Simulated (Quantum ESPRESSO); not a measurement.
Output of a Quantum ESPRESSO run (abridged):

```
     Message from routine setup:
     using ibrav=0 with symmetry is DISCOURAGED, use correct ibrav instead
     G-vector sticks info
     --------------------
     sticks:   dense  smooth     PW     G-vecs:    dense   smooth      PW
     Sum        1261    1261    349               159911   159911   23537

     bravais-lattice index     =            0
     lattice parameter (alat)  =       7.3302  a.u.
     unit-cell volume          =    1509.8911 (a.u.)^3
     number of atoms/cell      =            3
     number of atomic types    =            2
     number of electrons       =        44.00
     number of Kohn-Sham states=           26
     kinetic-energy cutoff     =      85.0000  Ry
     charge density cutoff     =     340.0000  Ry
     scf convergence threshold =      1.0E-09
     mixing beta               =       0.3000
     number of iterations used =            8  plain     mixing
     Exchange-correlation= PBE
                           (   1   4   3   4   0   0   0)

     crystal axes: (cart. coord. in units of alat)
               a(1) = (   1.000000   0.000000   0.000000 )
               a(2) = (  -0.500000   0.866025   0.000000 )
               a(3) = (   0.000000   0.000000   4.426599 )

     reciprocal axes: (cart. coord. in units 2 pi/alat)
               b(1) = (  1.000000  0.577350 -0.000000 )
               b(2) = (  0.000000  1.154701  0.000000 )
               b(3) = (  0.000000 -0.000000  0.225907 )

     ./Ti.upf
     Pseudo is Norm-conserving + core correction, Zval = 12.0
     Using radial grid of 1586 points,  6 beta functions with:

     ./Te.upf
     Pseudo is Norm-conserving + core correction, Zval = 16.0
     Using radial grid of 1294 points,  9 beta functions with:

     atomic species   valence    mass     pseudopotential
     Ti               12.00    47.86700     Ti( 1.00)
     Te               16.00   127.60000     Te( 1.00)

     12 Sym. Ops., with inversion, found

   Cartesian axes

     site n.     atom                  positions (alat units)
         1        Ti     tau(   1) = (   0.0000000   0.0000000   2.2132993  )
         2        Te     tau(   2) = (   0.0000000   0.5773503   2.6219939  )
         3        Te     tau(   3) = (   0.5000000   0.2886751   1.8046047  )

     number of k points=     8  Fermi-Dirac smearing, width (Ry)=  0.0073
                       cart. coord. in units 2pi/alat
        k(    1) = (   0.0000000   0.0000000   0.0000000), wk =   0.0408163
        k(    2) = (   0.0000000   0.1649572   0.0000000), wk =   0.2448980
        k(    3) = (   0.0000000   0.3299144   0.0000000), wk =   0.2448980
   [... 5 lines left out ...]

     Dense  grid:   159911 G-vectors     FFT dimensions: (  45,  45, 192)

     Initial potential from superposition of free atoms

     starting charge      43.9980, renormalised to      44.0000

     negative rho (up, down):  3.425E-05 0.000E+00

     Self-consistent Calculation

     iteration #  1     ecut=    85.00 Ry     beta= 0.30
     Davidson diagonalization with overlap
     ethr =  1.00E-02,  avg # of iterations =  2.0

     Threshold (ethr) on eigenvalues was too large:
     Diagonalizing with lowered threshold

     Davidson diagonalization with overlap
     ethr =  1.03E-04,  avg # of iterations =  4.2

     negative rho (up, down):  2.230E-05 0.000E+00

     total energy              =    -537.98971651 Ry
     estimated scf accuracy    <       0.08006744 Ry

     iteration #  2     ecut=    85.00 Ry     beta= 0.30
     Davidson diagonalization with overlap
     ethr =  1.82E-04,  avg # of iterations =  2.0

     negative rho (up, down):  1.398E-05 0.000E+00

     total energy              =    -537.99400711 Ry
     estimated scf accuracy    <       0.02162439 Ry

     iteration #  3     ecut=    85.00 Ry     beta= 0.30
     Davidson diagonalization with overlap
     ethr =  4.91E-05,  avg # of iterations =  3.0

     negative rho (up, down):  8.969E-06 0.000E+00

     total energy              =    -537.99521843 Ry
     estimated scf accuracy    <       0.02280197 Ry

   [... 9 blocks of this kind left out ...]

     iteration # 13     ecut=    85.00 Ry     beta= 0.30
     Davidson diagonalization with overlap
     ethr =  8.85E-12,  avg # of iterations =  4.2

     total energy              =    -537.99761250 Ry
     estimated scf accuracy    <       0.00000002 Ry

     iteration # 14     ecut=    85.00 Ry     beta= 0.30
     Davidson diagonalization with overlap
     ethr =  8.85E-12,  avg # of iterations =  3.6

     End of self-consistent calculation

          k = 0.0000 0.0000 0.0000 ( 20015 PWs)   bands (ev):

   -57.0725 -35.8579 -35.8579 -35.8499 -35.8499 -35.8145 -35.8145 -35.8139
   -35.8139 -35.7956 -35.7953 -33.3139 -33.3139 -33.3117 -11.4617 -10.3219
    -3.4732  -1.4903  -1.4903  -0.3438   0.7826   0.7826   1.2630   1.2709
     1.2709   3.9526

          k = 0.0000 0.1650 0.0000 ( 19963 PWs)   bands (ev):

   -57.0721 -35.8563 -35.8563 -35.8510 -35.8488 -35.8166 -35.8164 -35.8128
   -35.8125 -35.7949 -35.7945 -33.3221 -33.3152 -33.3083 -11.2595 -10.2249
    -3.2526  -2.0775  -1.4428  -0.4757   0.0235   0.1864   0.9288   1.6797
     1.7395   3.0471

   [... 6 blocks of this kind left out ...]

     the Fermi energy is     0.4854 ev

!    total energy              =    -537.99761250 Ry
     estimated scf accuracy    <          8.4E-10 Ry
     smearing contrib. (-TS)   =      -0.00266145 Ry
     internal energy E=F+TS    =    -537.99495105 Ry

     The total energy is F=E-TS. E is the sum of the following terms:
     one-electron contribution =   -1647.57118382 Ry
     hartree contribution      =     823.48675098 Ry
     xc contribution           =    -115.72683794 Ry
     ewald contribution        =     401.81631973 Ry

     convergence has been achieved in  14 iterations

     Forces acting on atoms (cartesian axes, Ry/au):

     atom    1 type  1   force =    -0.00000000    0.00000000    0.00000000
     atom    2 type  2   force =     0.00000000   -0.00000000    0.03238533
     atom    3 type  2   force =     0.00000000    0.00000000   -0.03238533

     Total force =     0.045800     Total SCF correction =     0.000217

          total   stress  (Ry/bohr**3)                   (kbar)     P=        7.39
   0.00001129  -0.00000000   0.00000000            1.66       -0.00        0.00
  -0.00000000   0.00001129   0.00000000           -0.00        1.66        0.00
   0.00000000   0.00000000   0.00012823            0.00        0.00       18.86

   JOB DONE.
```

### Question
Reconstruct the input of this run.

### Answer
Other spellings and defaults could give the same log, and not every line can be read from it. The input that was run (DFT, PBE, plane waves, PseudoDojo standard norm-conserving (PBE) pseudopotentials):

```fortran
&control
   calculation = 'scf'
   prefix = 'TiTe2'
   outdir = './out'
   pseudo_dir = './'
   tprnfor = .true.
   tstress = .true.
/
&system
   ibrav = 0
   celldm(1) = 7.3301853174
   nat = 3
   ntyp = 2
   ecutwfc = 85
   occupations = 'smearing'
   smearing = 'fd'
   degauss = 0.0073499
/
&electrons
   conv_thr = 1.0d-9
   mixing_beta = 0.3
/
ATOMIC_SPECIES
Ti    47.8670  Ti.upf
Te   127.6000  Te.upf
CELL_PARAMETERS alat
   1.0000000000     0.0000000000     0.0000000000
  -0.5000000000     0.8660254038     0.0000000000
   0.0000000000     0.0000000000     4.4265986032
ATOMIC_POSITIONS angstrom
Ti    0.0000000000    0.0000000000    8.5853150000
Te    0.0000000000    2.2395226541   10.1706277560
Te    1.9394835108    1.1197613271    7.0000022440
K_POINTS automatic
7 7 1  0 0 0
```

The starting cell was generated: these elements placed on a structure prototype, without a prior relaxation; it need not be a known phase or ordering of this composition. Its lattice was rescaled in the plane by a random factor within 2.5 % of one. Spin polarisation is off, so a magnetic state, if there is one, cannot be reached.
